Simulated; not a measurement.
Model: Ru(0001), 3x3 cell, 3 layers, lowest layer fixed; cell 8.1 x 8.1 Å at 60°; about 4 Å thick over the host's atoms, 9 atoms held. All values below come from PBE-D3(BJ) (plane waves to 420 eV, PAW). Sampling: 4x4x1 k points. The slab states were run without spin polarisation. No spin-orbit coupling. Results hold for this slab, coverage and mesh. Each barrier is the saddle point's height over the relaxed start (climbing-image NEB, finished by a saddle search where needed); no vibrational corrections are included. The saddle order is not shown. The ends were relaxed from one prepared geometry each. The geometries are partial: the 9 held Ru atoms and four of the free ones are not listed.

Consider this step: Br adatom hops from its lowest site to the site near above Ru of a lower layer.

Start:

```
atom    x (Å)  y (Å)  z (Å)
------  -----  -----  -----
Ru(0)   8.077  0.013  5.133
Ru(1)   6.749  8.580  3.076
Ru(3)   5.395  9.350  5.136
Ru(7)   5.397  6.236  3.067
Ru(9)   6.749  7.028  5.148
Ru(10)  5.399  1.560  3.071
Ru(12)  8.104  9.349  5.137
Ru(13)  6.750  3.894  3.067
Ru(15)  5.387  4.669  5.147
Ru(16)  8.102  6.236  3.067
Ru(18)  5.422  0.013  5.133
Ru(19)  8.100  1.559  3.071
Ru(21)  6.749  2.312  5.133
Ru(24)  8.111  4.669  5.148
Br(a0)  6.747  5.454  7.223
```

End:

```
atom    x (Å)   y (Å)  z (Å)
------  -----  ------  -----
Ru(0)   8.092  -0.004  5.135
Ru(1)   6.749   8.573  3.079
Ru(3)   5.424   9.338  5.132
Ru(7)   5.397   6.237  3.074
Ru(9)   6.749   7.043  5.132
Ru(10)  5.399   1.555  3.072
Ru(12)  8.074   9.337  5.133
Ru(13)  6.750   3.897  3.060
Ru(15)  5.381   4.686  5.154
Ru(16)  8.102   6.236  3.073
Ru(18)  5.406  -0.003  5.133
Ru(19)  8.100   1.555  3.074
Ru(21)  6.749   2.316  5.154
Ru(24)  8.119   4.688  5.156
Br(a0)  6.749   3.893  7.216
```

Question: Give the geometry at the top of the path.

Answer: 
| atom | x (Å) | y (Å) | z (Å) |
|---|---|---|---|
| Ru(0) | 8.09 | 0.01 | 5.14 |
| Ru(1) | 6.75 | 8.57 | 3.09 |
| Ru(3) | 5.41 | 9.34 | 5.14 |
| Ru(7) | 5.40 | 6.24 | 3.07 |
| Ru(9) | 6.75 | 7.04 | 5.14 |
| Ru(10) | 5.40 | 1.56 | 3.08 |
| Ru(12) | 8.09 | 9.34 | 5.14 |
| Ru(13) | 6.75 | 3.90 | 3.06 |
| Ru(15) | 5.39 | 4.68 | 5.14 |
| Ru(16) | 8.10 | 6.24 | 3.07 |
| Ru(18) | 5.41 | 0.01 | 5.14 |
| Ru(19) | 8.10 | 1.56 | 3.08 |
| Ru(21) | 6.75 | 2.33 | 5.14 |
| Ru(24) | 8.11 | 4.68 | 5.14 |
| Br(a0) | 6.75 | 4.63 | 7.31 |
It lies 0.18 eV over the start.
